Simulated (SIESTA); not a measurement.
Short convergence ladders for InN (P3m1, 4 atoms in the cell)

```
InN
1.0
    1.76115    -3.05040     0.00000
    1.76115     3.05040     0.00000
    0.00000     0.00000     5.67150
In N
2 2
Cartesian
  1.76115  -1.01680   2.88575
  1.76115   1.01680   0.00000
  1.76115  -1.01680   4.98525
  1.76115   1.01680   2.14950
```

Base method: SIESTA with GGA PBE, numerical atomic orbitals DZP, PseudoDojo PBE standard norm-conserving potentials (rewritten from UPF to PSML).

Base settings: XC.functional = GGA; XC.authors = PBE; potentials = PseudoDojo PBE standard; PAO.BasisSize = DZP; PAO.EnergyShift = 0.01 Ry; MeshCutoff = 300 Ry; kgrid.MonkhorstPack = 3 3 2; OccupationFunction = FD; ElectronicTemperature = 50 meV; MaxSCFIterations = 150.

Core times come from one kind of shared machine, to one figure; runs under 30 s give none.

**The cutoff of the real-space grid**

The second cell is the first with its lattice scaled by 0.98.

The mesh stays at the base's, so the ladder's end is converged at best in this setting alone.

Only quantities that move along the ladder and can be compared are tabulated.

```tsv
MeshCutoff	free energy less the last step's (meV/atom)	energy of the compressed cell less the first (meV/atom)	pressure (GPa)	largest difference of a force vector from the last step's (eV/Å)	core time / last (rough)
105 Ry (111 Ry used)	-38.07	87.62	10.63	0.034	–
120 Ry (137 Ry used)	-14.37	67.68	10.22	0.012	–
165 Ry (171 Ry used)	-11.68	85.05	10.17	0.010	–
300 Ry (304 Ry used)	-2.26	84.32	10.03	0.008	0.3
360 Ry (385 Ry used)	-1.00	84.13	9.99	0.002	0.3
720 Ry (743 Ry used)	0.00	84.16	9.97	0.000	1
```

Coarsest MeshCutoff that holds the energy of the compressed cell less the first within 0.2 meV/atom of the last step, with all finer ones: 300 Ry (304 Ry used), at about 0.3 of the last step's time; the step before is off by 0.89 meV/atom.

Coarsest MeshCutoff that holds the pressure within 0.5 GPa of the last step, with all finer ones: 120 Ry (137 Ry used); the step before is off by 0.66 GPa.

The energy difference between the two cells stays within 1 meV/atom of the last step's from 165 Ry on, the total only from 360 Ry on: much of the error is common to both cells and cancels. The outlier at 120 Ry arises because the compressed cell gets fewer grid points there than the first, so the errors of the two don't cancel.

**The same cutoff at other steps, with the same potentials**

The second cell is the first with its lattice scaled by 0.98.

The mesh stays at the base's, so the ladder's end is converged at best in this setting alone.

Only quantities that move along the ladder and can be compared are tabulated.

| MeshCutoff | free energy less the last step's (meV/atom) | energy of the compressed cell less the first (meV/atom) | pressure (GPa) | largest difference of a force vector from the last step's (eV/Å) |
|---|---|---|---|---|
| 135 Ry (137 Ry used) | -14.31 | 85.19 | 10.22 | 0.009 |
| 210 Ry (215 Ry used) | -3.87 | 84.40 | 10.04 | 0.007 |
| 255 Ry (267 Ry used) | -3.08 | 84.06 | 10.02 | 0.011 |
| 450 Ry (475 Ry used) | -0.41 | 84.12 | 10.01 | 0.005 |
| 600 Ry (684 Ry used) | 0.00 | 84.19 | 9.97 | 0.000 |

Coarsest MeshCutoff that holds the free energy within 5 meV/atom of the last step, with all finer ones: 210 Ry (215 Ry used); the step before is off by 14 meV/atom.

Coarsest MeshCutoff that holds the energy of the compressed cell less the first within 0.5 meV/atom of the last step, with all finer ones: 210 Ry (215 Ry used); the step before is off by 1.0 meV/atom.

Coarsest MeshCutoff that holds the pressure within 0.2 GPa of the last step, with all finer ones: 210 Ry (215 Ry used); the step before is off by 0.25 GPa.

The energy difference between the two cells stays within 1 meV/atom of the last step's from 210 Ry on, the total only from 450 Ry on: much of the error is common to both cells and cancels.

**The relaxed cell against the cutoff**

On InN (P6_3mc, 4 atoms in the cell): atoms on their sites.

In this ladder: MD.TypeOfRun = CG; MD.Steps = 40; MD.MaxForceTol = 0.02 eV/Ang; MD.VariableCell = true; MD.MaxStressTol = 0.05 GPa.

The mesh stays at the base's, so the ladder's end is converged at best in this setting alone.

Only quantities that move along the ladder and can be compared are tabulated.

```tsv
MeshCutoff	relaxed volume (Å³/atom)	relaxation steps	core time / last (rough)
150 Ry (161 Ry used)	16.449	10	0.2
180 Ry (191 Ry used)	16.427	11	0.3
210 Ry (241 Ry used)	16.423	10	0.2
300 Ry (339 Ry used)	16.413	10	0.3
450 Ry (529 Ry used)	16.413	11	1.0
600 Ry (647 Ry used)	16.411	11	1
```

Coarsest MeshCutoff that holds the relaxed volume within 0.033 Å³/atom of the last step, with all finer ones: 180 Ry (191 Ry used), at about 0.3 of the last step's time; the step before is off by 0.038 Å³/atom.

At the lowest cutoff the cell relaxes to a volume 0.2 % larger than at the highest.

On the base run: the starting cell has typed, rounded lattice constants, without a prior relaxation at this level. Its lattice was rescaled by up to half a per cent. One atom was moved a little off its site on purpose. Values carry the incompleteness of an atom-centred basis. The run gives no clean gap (levels at the Fermi energy touch, overlap or are partly filled at this smearing), which alone does not show that the compound is a metal. Without a gap this mesh is coarse (it stands for a supercell whose shortest vector is 11 Å).

Left out of this page: 2 runs of the series outside the window shown, repeating another row's setting, or not comparable.
